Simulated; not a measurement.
**A computed series for BN: pressure series**

Consider BN in the zinc blende structure (space group F-43m, No. 216).

```
CELL_PARAMETERS angstrom
      0.00000     1.80284     1.80284
      1.80284     0.00000     1.80284
      1.80284     1.80284     0.00000
ATOMIC_POSITIONS crystal
  B  0.00000 0.00000 0.00000
  N  0.25000 0.25000 0.25000
```

Cell and atoms are relaxed at each pressure.

All numbers come from PBEsol, spin-orbit coupling left out.

```json
[
 {"variant": "base", "electron mass": "0.89 mₑ along k, 0.29 mₑ across (at X)", "smallest direct gap": "8.81 eV", "volume per atom": "5.86 Å³"},
 {"variant": "pressure −2 GPa", "electron mass": "0.89 mₑ along k, 0.30 mₑ across (at X)", "smallest direct gap": "8.78 eV", "volume per atom": "___"},
 {"variant": "pressure −1 GPa", "electron mass": "0.89 mₑ along k, 0.29 mₑ across (at X)", "smallest direct gap": "8.79 eV", "volume per atom": "5.87 Å³"},
 {"variant": "pressure 0.9 GPa", "electron mass": "0.89 mₑ along k, 0.29 mₑ across (at X)", "smallest direct gap": "8.82 eV", "volume per atom": "5.85 Å³"},
 {"variant": "pressure 2.1 GPa", "electron mass": "0.89 mₑ along k, 0.29 mₑ across (at X)", "smallest direct gap": "8.83 eV", "volume per atom": "5.83 Å³"},
 {"variant": "pressure 9 GPa", "electron mass": "0.88 mₑ along k, 0.29 mₑ across (at X)", "smallest direct gap": "8.91 eV", "volume per atom": "___"},
 {"variant": "pressure 15 GPa", "electron mass": "0.88 mₑ along k, 0.29 mₑ across (at X)", "smallest direct gap": "8.98 eV", "volume per atom": "5.65 Å³"},
 {"variant": "pressure 30 GPa", "electron mass": "0.87 mₑ along k, 0.29 mₑ across (at X)", "smallest direct gap": "9.13 eV", "volume per atom": "___"}
]
```

### Question
What belongs in the blanks?

### Answer

- pressure −2 GPa, volume per atom: 5.89 Å³
- pressure 9 GPa, volume per atom: 5.73 Å³
- pressure 30 GPa, volume per atom: 5.47 Å³

Load acts through the strain it causes; cell and atoms are relaxed under it. Effective masses come from finite differences of ±0.01 Å⁻¹. Along k means along the line from Γ to the band edge. No phonon test of stability was made. No other phases were tried under pressure.
